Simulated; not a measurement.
The reference is CuAu (space group P4/mmm, No. 123; a = 2.8129 Å, c = 3.5930 Å; relaxed with 0.1 eV smearing). Axes: x, y, z lie along a, b, c of the conventional cell.

Calculations: plane-wave PAW DFT at the PBEsol level (unnamed code 420 eV), no spin-orbit coupling.

The change: compressive biaxial strain of 1.00 % in the plane normal to [001], as in epitaxy on a mismatched substrate; the out-of-plane cell vector and the atoms relax.

### Question
How does this affect the in-plane stress and out-of-plane strain?

### Answer
The mean in-plane stress (compression positive) amounts to +0.9 GPa; the out-of-plane strain is +1.73 %.

No phonon test of stability was made. The final runs are not spin-polarised.
